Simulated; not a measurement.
Terminations of the (001) face of orthorhombic SnS against the chemical potential of S. The axes are a = 4.00, b = 11.15 and c = 4.27 Å, with the layers stacked along b, so this face cuts across the layers and isn't the easy cleavage plane between them. Δμ(S) runs from -1.18 eV (Sn-rich) to 0 (S-rich), a span set by the bulk's formation energy; reservoirs: ⅛ S8(g), beta tin. Values are surface energies in J/m², without vibrational terms. Labels give the top and bottom planes as cut, before the slabs were relaxed (in the stoichiometric slab the outer Sn then sinks below the neighbouring S); other terminations than these are not in the comparison.

Level of theory: PBE with D3(BJ) dispersion (plane waves to 420 eV, PAW).

```
Δμ(S) (eV)  Sn / Sn (excess 2 Sn)  Sn / Sn (stoichiometric)
----------  ---------------------  ------------------------
-1.18                        0.78                      0.56
-0.95                        0.87                      0.56
-0.71                        0.95                      0.56
-0.47                        1.04                      0.56
-0.24                        1.12                      0.56
0.00                         1.21                      0.56
```
